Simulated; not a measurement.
Start of a relaxation of (GaAs)4/(CdS)4 wurtzite (10-10) superlattice on GaAs (GaAs held in this type, which need not be the stable form):

```
CELL_PARAMETERS angstrom
      4.05029     0.00000     0.00000
      0.00000     6.67414     0.00000
      0.00000     0.00000    28.93289
ATOMIC_POSITIONS crystal
  Ga 0.00000 0.00000 0.00000
  As 0.00000 0.37600 0.00000
  Ga 0.50000 0.50000 0.04040
  As 0.50000 0.87600 0.04040
  Ga 0.50000 0.00000 0.12119
  As 0.50000 0.37600 0.12119
  Ga 0.00000 0.50000 0.16159
  As 0.00000 0.87600 0.16159
  Ga 0.00000 0.00000 0.24238
  As 0.00000 0.37600 0.24238
  Ga 0.50000 0.50000 0.28277
  As 0.50000 0.87600 0.28277
  Ga 0.50000 0.00000 0.36357
  As 0.50000 0.37600 0.36357
  Ga 0.00000 0.50000 0.40396
  As 0.00000 0.87600 0.40396
  Cd 0.00000 0.00000 0.48730
  S  0.00000 0.37600 0.48730
  Cd 0.50000 0.50000 0.53023
  S  0.50000 0.87600 0.53023
  Cd 0.50000 0.00000 0.61611
  S  0.50000 0.37600 0.61611
  Cd 0.00000 0.50000 0.65904
  S  0.00000 0.87600 0.65904
  Cd 0.00000 0.00000 0.74492
  S  0.00000 0.37600 0.74492
  Cd 0.50000 0.50000 0.78786
  S  0.50000 0.87600 0.78786
  Cd 0.50000 0.00000 0.87373
  S  0.50000 0.37600 0.87373
  Cd 0.00000 0.50000 0.91667
  S  0.00000 0.87600 0.91667
```

Computed with PBE (plane waves to 420 eV, PAW). Scalar-relativistic, without spin–orbit coupling. Its k-point mesh 8×5×1, Fermi–Dirac width 0.01 eV.

Held fixed: cell quantities a, b, angles; free forces relaxed under 0.02 eV/Å.

Question: What does it relax into, and how much energy is released?

Answer: The energy falls by 0.479 eV, and the end has space group Pmc2_1, which the start had and the run cannot lower.

```
CELL_PARAMETERS angstrom
      4.05029     0.00000     0.00000
      0.00000     6.67414     0.00000
      0.00000     0.00000    28.99693
ATOMIC_POSITIONS crystal
  Ga 0.00000 0.99174 0.00129
  As 0.00000 0.36025 0.00192
  Ga 0.50000 0.47808 0.04239
  As 0.50000 0.85325 0.03917
  Ga 0.50000 0.98142 0.12010
  As 0.50000 0.35524 0.12296
  Ga 0.00000 0.48105 0.16294
  As 0.00000 0.85504 0.16040
  Ga 0.00000 0.98105 0.24102
  As 0.00000 0.35504 0.24356
  Ga 0.50000 0.48142 0.28386
  As 0.50000 0.85524 0.28100
  Ga 0.50000 0.97808 0.36157
  As 0.50000 0.35325 0.36479
  Ga 0.00000 0.49174 0.40268
  As 0.00000 0.86025 0.40204
  Cd 0.00000 0.00401 0.48603
  S  0.00000 0.39284 0.48169
  Cd 0.50000 0.52122 0.52752
  S  0.50000 0.89991 0.53412
  Cd 0.50000 0.01802 0.61764
  S  0.50000 0.39903 0.61138
  Cd 0.00000 0.51802 0.65713
  S  0.00000 0.89889 0.66301
  Cd 0.00000 0.01802 0.74684
  S  0.00000 0.39889 0.74095
  Cd 0.50000 0.51802 0.78632
  S  0.50000 0.89903 0.79258
  Cd 0.50000 0.02122 0.87644
  S  0.50000 0.39991 0.86984
  Cd 0.00000 0.50401 0.91793
  S  0.00000 0.89284 0.92227
```
